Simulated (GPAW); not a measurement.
Convergence test for Cd3Te (I4/mmm, 4 atoms in the cell)

```yaml
crystal:
  lattice:
    - [-2.26263, 2.26263, 5.11413]
    - [2.26263, -2.26263, 5.11413]
    - [2.26263, 2.26263, -5.11413]
  atoms:
    - { symbol: Cd, position: [0.75000, 0.25000, 0.50000] }
    - { symbol: Cd, position: [0.25000, 0.75000, 0.50000] }
    - { symbol: Cd, position: [0.50000, 0.50000, 0.00000] }
    - { symbol: Te, position: [0.00000, 0.00000, 0.00000] }
```

Method: PBEsol, GPAW PAW datasets PBEsol (made by gpaw-setup) (plane waves; GPAW).

The starting cell comes from a database of computed structures (which also holds hypothetical and non-ambient phases and stackings), without a prior relaxation at this level. In the base run, with a pressure of about -4 GPa the cell is away from its equilibrium volume at this level. The run gives no clean gap (levels at the Fermi energy touch, overlap or are partly filled at this smearing), which alone does not show that the compound is a metal.

Held fixed: mode = pw; xc = PBEsol; kpts = 6 6 6; mesh shift (steps) = 0 0 0; occupations.name = methfessel-paxton; occupations.width = 0.05 eV; occupations.order = 0; nbands = -12; convergence.density = 1e-05 e/electron; convergence.energy = 1e-05 eV/electron; symmetry.symmorphic = false; symmetry.tolerance = 0.0005; maxiter = 100.

ΔF is the free energy per atom less that of the last row (1100 eV).

```
ecut     ΔF (meV/atom)  pressure (GPa)  plane waves  iterations
-------  -------------  --------------  -----------  ----------
220 eV           458.0           -8.11          809          19
275 eV           386.5           -5.78         1100          23
330 eV           243.1           -8.04         1460          21
385 eV           104.8           -7.07         1816          18
440 eV            33.4           -5.47         2209          20
495 eV             7.9           -4.53         2643          19
550 eV            1.40           -4.17         3107          19
630 eV            0.11           -4.07         3775          19
715 eV            0.13           -4.06         4564          19
825 eV            0.02           -4.07         5664          17
960 eV            0.00           -4.07         7098          16
1100 eV           0.00           -4.06         8710          16
```

Energy within 1 meV/atom of the last row: from ecut = 630 eV on; the one before it is off by 1.4 meV/atom.
